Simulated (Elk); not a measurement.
A self-consistent single point of BaF₂ (Fm-3m, 3 atoms in the cell) with Elk.

Computed with PBE, spin-orbit coupling in second variation, all-electron FP-LAPW, Elk's shipped species files, APW+lo basis with extra local orbitals (Elk 10.2.4).

```xyz
3
Lattice="0.0000 3.0366 3.0366 3.0366 0.0000 3.0366 3.0366 3.0366 0.0000" Properties=species:S:1:pos:R:3 pbc="T T T"
Ba     0.0000     0.0000     0.0000
F      1.5183     1.5183     1.5183
F      4.5549     4.5549     4.5549
```

Reference input (self-consistent single point, DFT, PBE, all-electron FP-LAPW, Elk's shipped species files, APW+lo basis with extra local orbitals): xctype = 20; rgkmax = 8; swidth = 0.00183747 Ha; ngridk = 8 8 8; tforce = true; gmaxvr = 18 1/bohr; lmaxapw = 10; lmaxo = 8; nxlo = 2; lorbcnd = true; lradstp = 2; nrmtscf = 2. This run's input differs from it in these lines:

```diff
@@ -5,2 +5,5 @@
   20
+
+spinorb
+  .true.
 
@@ -39,2 +42,5 @@
 
+nempty
+  10
+
 swidth
```

Log, with long lists cut:

```
│ Self-consistent loop started │
│ Loop number : 1 │
 total energy                :     -8352.32887495
 total moment                :   0.1768918386E-20  0.4345801386E-21  0.8435808017E-21
│ Loop number : 2 │
 total energy                :     -8352.21093676
 total moment                :  -0.9489456174E-21  0.3751798774E-20  0.2844784450E-21
RMS change in Kohn-Sham potential (target) :   0.4154343339     (  0.1000000000E-05)
Absolute change in total energy (target)   :   0.1179381870     (  0.1000000000E-03)
│ Loop number : 3 │
 total energy                :     -8351.68119993
   [... lines left out ...]
 total energy                :     -8339.45977886
 total moment                :  -0.2994580295E-20 -0.3063708560E-20 -0.3537215864E-21
RMS change in Kohn-Sham potential (target) :   0.9607802389E-07 (  0.1000000000E-05)
Absolute change in total energy (target)   :   0.1125218168E-03 (  0.1000000000E-03)
│ Loop number : 16 │
 total energy                :     -8339.45977976
 total moment                :  -0.6248669393E-21  0.9957311860E-21  0.1729129594E-20
RMS change in Kohn-Sham potential (target) :   0.1643935535E-07 (  0.1000000000E-05)
Absolute change in total energy (target)   :   0.2723572470E-04 (  0.1000000000E-03)
Convergence targets achieved

│ Loop number : 17 │

Energies :
 Fermi                       :     0.108506090788
 xc effective B-field        :    -0.297785271927E-10
 external B-field            :     -0.00000000000
 total energy                :     -8339.45978060
 (external B-field energy excluded from total)

Density of states at Fermi energy :   0.5442750219E-07
 (states/Hartree/unit cell)

Estimated indirect band gap :   0.2605792085
 from k-point     17 to k-point      1
Estimated direct band gap   :   0.2648635895
 at k-point      1

Charges :
 core                        :    40.00000000
 valence                     :    34.00000000
 interstitial                :    2.529182102
 muffin-tins (core leakage)
  species :    1 (Ba)
   atom    1                 :    53.57382850     (  0.9651285573E-05)
  species :    2 (F)
   [... lines left out ...]
 total moment                :  -0.3843746027E-20 -0.7197143433E-20 -0.3085190464E-21
   [... lines left out ...]
   total force               :     0.00000000    0.00000000    0.00000000
   total magnitude           :     0.00000000
  atom :    2
   Hellmann-Feynman          :    -0.00000000   -0.00000000    0.00000000
   IBS                       :     0.00000000    0.00000000   -0.00000000
   total force               :    -0.00000000   -0.00000000   -0.00000000
   total magnitude           :     0.00000000
```

The run converged in 17 iterations. The count includes the last loop, which Elk runs after its targets are met. Against the reference run the gap on the mesh goes from 7.119 to 7.091 eV.

The starting cell comes from a database of computed structures (which also holds hypothetical and non-ambient phases and stackings), without a prior relaxation at this level. Its lattice was rescaled by a random factor within 2.5 % of one. Values depend on the basis (sphere radii, cutoffs, local orbitals), which need not be converged.

Cost on one core of a shared machine: roughly 4 min.
